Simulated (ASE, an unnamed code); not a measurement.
One thermal frame of CuGaSe2 (chalcopyrite), cell Ga16Cu16Se32, started from the crystal [in the CHGNet run: it stayed crystalline; mean temperature 640 K (target 660 K); density 5.24 g/cm³, volume +6 % from the start crystal's], 660 K, computed in the unnamed code (plane waves, PAW) at several levels on the same positions and k-sampling (Γ only); no spin polarisation or spin-orbit coupling.

The frame comes from MD with CHGNet (ASE). The base level is PBE, large-core Se (cutoff 420 eV), whose static pressure on this k-sampling is 0.6 GPa. On the run's last frame a denser k-mesh moved the forces by 0.041 eV/Å rms, the static pressure by -0.60 GPa and the free energy by -40 meV/atom, which is about how far such values are converged. CHGNet's forces on these frames are only 0.78 times the DFT ones, so the atoms are displaced more than DFT's own dynamics would at this temperature. That check is the base level's. Differences between levels on one k-sampling err less than the absolute values. Cutoffs of the other levels: 500 eV for r2SCAN, the files' default (420 eV for most) otherwise. The r2SCAN run also treats the Se 3d electrons as valence, which the base keeps in the core, so its differences hold both changes. Volume per atom 23.05 Å³.

| level | static pressure less the base's (GPa) | rms force change from the base (eV/Å) | cost |
|---|---|---|---|
| PBE, large-core Se | 0 | 0 | (base) |
| r2SCAN | ___ | ___ | about 2.6 core-minutes (a rough figure) |

Q: What belongs in the gaps?

A: 
- r2SCAN, static pressure less the base's (GPa): -2.7
- r2SCAN, rms force change from the base (eV/Å): 0.10

The unnamed code is a first-principles code.
